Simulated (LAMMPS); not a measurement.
Consider Au (fcc), a cell 115 Å long along the (110) normal (4800 atoms) with 60 % of it melted and the whole then held at 940 K and zero normal pressure in molecular dynamics.

Method: classical MD, pair style meam, file library.meam (library.meam-Au), run in LAMMPS.

```
t (ps)  crystalline share
------  -----------------
0.000               0.405
2.000               0.411
4.000               0.421
6.000               0.431
8.000               0.431
10.00               0.444
12.00               0.449
14.00               0.450
16.00               0.456
18.00               0.461
20.00               0.460
22.00               0.468
24.00               0.475
26.00               0.485
28.00               0.492
30.00               0.500
32.00               0.501
34.00               0.506
36.00               0.504
38.00               0.514
40.00               0.518
42.00               0.523
44.00               0.534
46.00               0.541
48.00               0.549
50.00               0.558
52.00               0.563
54.00               0.575
56.00               0.580
58.00               0.589
60.00               0.594
62.00               0.594
64.00               0.597
66.00               0.600
68.00               0.606
70.00               0.618
72.00               0.625
74.00               0.628
76.00               0.630
78.00               0.640
80.00               0.640
```

From these data, give the interface speed (growth positive), the direction.

The speed of each of the two interfaces is the slope of the share times half the cell length. interface speed (growth positive): 17.2 ± 0.4 m/s; direction: the crystal grows.

Caution: the potential MEAM library.meam-Au is a first-neighbour MEAM set with a 4 Å cutoff, used here without a parameter file and away from the static properties it was fitted to.
